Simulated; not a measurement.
Consider this model of amorphous Si22O46H2 on bcc W (110). Atoms 1 to 48 are the crystal's; the lateral cell is the crystal's, and c was relaxed. No test for moments was run.

```
W24HO23Si11
1.0
    9.55287     0.00000     0.00000
    0.00000     9.00653     0.00000
    0.00000     0.00000    21.85999
W Si O H
48 22 46 2
Direct
  0.02294   0.95513   0.02011
  0.19118   0.21538   0.01380
  0.02450   0.46668   0.01799
  0.18886   0.71430   0.01603
  0.35523   0.96347   0.01836
  0.51876   0.21279   0.01686
  0.35963   0.46227   0.01255
  0.51697   0.71338   0.01912
  0.68061   0.96301   0.01983
  0.85336   0.21457   0.01637
  0.68716   0.45942   0.01875
  0.84672   0.71534   0.00950
  0.18702   0.96284   0.11629
  0.01898   0.21298   0.11570
  0.18585   0.46139   0.11642
  0.01898   0.71128   0.11762
  0.51970   0.96326   0.11833
  0.35331   0.21438   0.11629
  0.52096   0.46219   0.11787
  0.35550   0.71147   0.11871
  0.85209   0.96027   0.11687
  0.68637   0.21411   0.11833
  0.85207   0.46447   0.11626
  0.68500   0.71222   0.11913
  0.01976   0.96157   0.21964
  0.18617   0.21019   0.21863
  0.02052   0.46232   0.21891
  0.18854   0.71310   0.21742
  0.35361   0.96329   0.22152
  0.52226   0.21515   0.22028
  0.35271   0.46226   0.22077
  0.51895   0.70983   0.22248
  0.68535   0.96039   0.22168
  0.85283   0.21263   0.21976
  0.68556   0.46515   0.22337
  0.85124   0.71199   0.21960
  0.18505   0.95681   0.32356
  0.02154   0.20867   0.31867
  0.18598   0.46379   0.31722
  0.02546   0.71013   0.31750
  0.51976   0.96869   0.32122
  0.34931   0.21043   0.31943
  0.50476   0.45064   0.33547
  0.35511   0.71266   0.32141
  0.85440   0.96200   0.31825
  0.68843   0.20619   0.32175
  0.85527   0.46671   0.31842
  0.69623   0.71443   0.33470
  0.20204   0.58114   0.69084
  0.04250   0.71926   0.91454
  0.54865   0.98992   0.76654
  0.45230   0.49359   0.90901
  0.19944   0.18347   0.41674
  0.41142   0.37414   0.48469
  0.52025   0.17875   0.58533
  0.33780   0.66099   0.56747
  0.03564   0.05455   0.87859
  0.03666   0.04717   0.60777
  0.89838   0.34562   0.44856
  0.06173   0.87186   0.72386
  0.14757   0.88787   0.49333
  0.67791   0.47763   0.81047
  0.26349   0.10380   0.79518
  0.81272   0.25897   0.58258
  0.00415   0.31406   0.67637
  0.93522   0.68178   0.42569
  0.38596   0.41491   0.77558
  0.55303   0.87018   0.63991
  0.74970   0.76891   0.74226
  0.81705   0.19429   0.78827
  0.90447   0.37842   0.62183
  0.15336   0.00542   0.75484
  0.02128   0.22639   0.42385
  0.25745   0.29956   0.47000
  0.86662   0.70871   0.92232
  0.89936   0.09136   0.83756
  0.27138   0.77626   0.51702
  0.21867   0.61185   0.61782
  0.66968   0.11907   0.76613
  0.49126   0.43728   0.42315
  0.91507   0.22529   0.72838
  0.30088   0.26122   0.76268
  0.39359   0.51369   0.53185
  0.17907   0.14049   0.85843
  0.87440   0.09111   0.59491
  0.06361   0.87786   0.87568
  0.82420   0.28531   0.50970
  0.56365   0.00109   0.58777
  0.39570   0.22937   0.63054
  0.15318   0.72323   0.73039
  0.35017   0.47435   0.84586
  0.41395   0.02400   0.81040
  0.95209   0.51403   0.45985
  0.46313   0.73845   0.60730
  0.79119   0.34853   0.82505
  0.75605   0.59814   0.76641
  0.55395   0.39785   0.77106
  0.76164   0.71725   0.42056
  0.65639   0.27150   0.60916
  0.69552   0.79423   0.67062
  0.63364   0.84256   0.78876
  0.12225   0.01430   0.54577
  0.04573   0.90306   0.65095
  0.07422   0.58042   0.86750
  0.01124   0.11884   0.94992
  0.08823   0.45142   0.70442
  0.34863   0.53238   0.72211
  0.00555   0.79633   0.47803
  0.90346   0.84673   0.75013
  0.49758   0.23456   0.51457
  0.10903   0.19141   0.64263
  0.60808   0.53009   0.87635
  0.19721   0.99568   0.43480
  0.50488   0.79059   0.37845
  0.77909   0.34290   0.39364
  0.47994   0.95362   0.69917
  0.29669   0.20296   0.62852
  0.17046   0.54356   0.86433
```

Method: PBE, scalar-relativistic without spin-orbit coupling (plane waves to 420 eV, PAW).

The film was packed at random, melted and quenched on the CHGNet potential while the crystal's atoms were held, annealed with the faces free, and all was then relaxed with DFT. O atoms were pushed apart under 1.9 Å during the dynamics, to hinder bonds among them. The hot cell started wider than the set density and was brought back towards it in steps. It is the lowest in DFT energy of 8 quenches. It is a model cell: composition and starting density were chosen by hand. No dispersion term was used.

Bonds are counted up to W-W 3.04 Å, W-Si 2.74 Å, W-O 2.51 Å, W-H 2.12 Å, Si-Si 2.60 Å, Si-O 1.94 Å, Si-H 1.70 Å, O-O 1.58 Å, O-H 1.16 Å, H-H 0.90 Å. Two cations that share two anions don't count as bonded, nor two that share one unless they lie closer than W-W 2.95 Å, W-Si 2.66 Å, Si-Si 2.38 Å.

### Question
Which bonds join crystal and film, and how many per nm² of interface (two interfaces a cell)?

### Answer
W-O: 13 (7.6 per nm²), W-Si: 4 (2.3 per nm²).

### Question
Give the coordination and bond lengths of the film's atoms.

### Answer

```
Property                                                                                                        Value
---------------------------------  ----------------------------------------------------------------------------------
Mean coordination of Si by anions  3.77 (1 with 2, 3 with 3, 18 with 4); 4 close contacts or bonds to cations besides
Mean coordination of O                                                           2.13 (41 with 2, 4 with 3, 1 with 4)
Mean coordination of H                                                                                1.00 (2 with 1)
Mean Si-O bond                                                                   1.642 Å (spread 0.028 Å, 83 counted)
Mean O-H bond                                                                     0.978 Å (spread 0.002 Å, 2 counted)
Bond angle at Si                                                                             mean 109.7°, spread 5.4°
Bond angle at O                                                                             mean 127.9°, spread 22.4°
```

### Question
How many Si atoms have 0, 1, 2, 3 and 4 or more oxygen neighbours?

### Answer
2: 1, 3: 3, 4: 18.
